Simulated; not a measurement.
C, response to strain

The reference is C in the diamond structure (space group Fd-3m, No. 227; a = 3.560 Å). Axes: x, y, z lie along the cube axes.

Strains are applied to the cell and any free atomic positions relax.

Calculations: r2SCAN (plane waves to 500 eV, PAW, spin-orbit coupling left out).

Candidates:
(a) uniaxial strain ε_zz = −2.50 %
(b) uniaxial strain ε_zz = −1.00 %
(c) uniaxial strain ε_zz = −1.50 %
(d) uniaxial strain ε_zz = −2.00 %
(e) uniaxial strain ε_zz = −0.50 %

Notes on the quantities. energy relative to the base: free energy F.

Task: Order them by energy relative to the base, highest first.

Result: (a) uniaxial strain ε_zz = −2.50 % (+13 meV/atom), (d) uniaxial strain ε_zz = −2.00 % (+8.0 meV/atom), (c) uniaxial strain ε_zz = −1.50 % (+4.5 meV/atom), (b) uniaxial strain ε_zz = −1.00 % (+2.0 meV/atom), (e) uniaxial strain ε_zz = −0.50 % (+0.5 meV/atom)

No phonon test of stability was made.

The program is a first-principles code.
